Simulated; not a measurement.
**A constructed model of the (111)A surface of zinc-blende AlP, Al-terminated, 2x2 Al adatom at H3 (bottom of the slab: 3 H on 4 bottom sites)**

All values below come from PBE (plane waves to 420 eV, PAW).

Set-up: 44 atoms, 16.1 Å thick at the start with caps and adatoms; mesh 3x3x1; 0.025 eV smearing; dipole correction on; 8 atoms held, the rest relaxed; held to the start's symmetry, so lower structures may exist; no spin, no spin-orbit, no U. In PBE it lies 0.10 eV a 1x1 cell over the lowest computed structure of the same composition (2x2 Al adatom at T4).

- gap of the slab on its k-mesh: 0.29 eV
- highest filled level below the top vacuum level: 4.20 eV
- energy released by relaxation: 1.64 eV
- cost: around 5 core-minutes (rough)
